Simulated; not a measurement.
The slab is beta-cristobalite SiO2(111) with single silanols, 2x2 cell, lowest Si atoms H-capped and held; cell 10.3 x 10.3 Å at 60°; in-plane lattice constant set by hand; about 7 Å thick over the host's atoms, 24 atoms held. Level of theory: PBE-D3(BJ) (plane waves to 420 eV, PAW). k mesh 1 x 1 x 1. The slab states were run without spin polarisation. No spin-orbit coupling. Results hold for this slab, coverage and mesh. Each barrier is the saddle point's height over the relaxed start (climbing-image NEB, finished by a saddle search where needed); no vibrational corrections are included. A partial Hessian shows a single imaginary mode at the top, within the atoms moved. The ends were relaxed from one prepared geometry each.

The reaction: H2O attacks the fragment of SnCl4 (twice exchanged) and HCl forms, starting from the surface left by an earlier step (the surface fragment of SnCl4 exchanges a second ligand with a neighbouring O-H group), after HCl has left.

Start:

| atom | x (Å) | y (Å) | z (Å) |
|---|---|---|---|
| O(29) | 5.394 | 4.842 | 7.420 |
| O(48) | 5.073 | 7.859 | 9.035 |
| O(50) | 7.273 | 5.085 | 9.095 |
| H(53) | 3.024 | 3.982 | 9.401 |
| Sn(a0) | 6.027 | 6.381 | 10.002 |
| Cl(a2) | 4.727 | 4.652 | 10.968 |
| Cl(a4) | 7.736 | 7.427 | 11.218 |
| O(c0) | 4.649 | 7.590 | 11.627 |
| H(c1) | 3.917 | 6.992 | 11.868 |
| H(c2) | 4.271 | 8.233 | 10.993 |

End:

```csv
atom,x (Å),y (Å),z (Å)
O(29),5.466,5.119,7.483
O(48),5.009,7.933,8.980
O(50),7.270,4.951,9.168
H(53),2.829,3.475,9.459
Sn(a0),5.981,6.378,9.747
Cl(a2),4.585,2.495,10.421
Cl(a4),7.405,7.511,11.202
O(c0),4.545,5.426,10.731
H(c1),4.662,3.816,10.696
H(c2),3.681,5.518,10.276
```

Q: Give the geometry at the top of the path.

A: 
```
atom    x (Å)  y (Å)  z (Å)
------  -----  -----  -----
O(29)    5.46   5.14   7.48
O(48)    4.93   7.85   8.98
O(50)    7.33   5.04   9.12
H(53)    3.01   3.75   9.45
Sn(a0)   5.95   6.32   9.74
Cl(a2)   4.86   3.33  10.34
Cl(a4)   7.32   7.47  11.23
O(c0)    4.31   5.93  11.02
H(c1)    4.32   4.83  10.93
H(c2)    3.48   6.27  10.62
```
It lies 0.72 eV over the start.

The cristobalite slab is an idealised model of a hydroxylated silica surface, not a relaxed bulk phase.
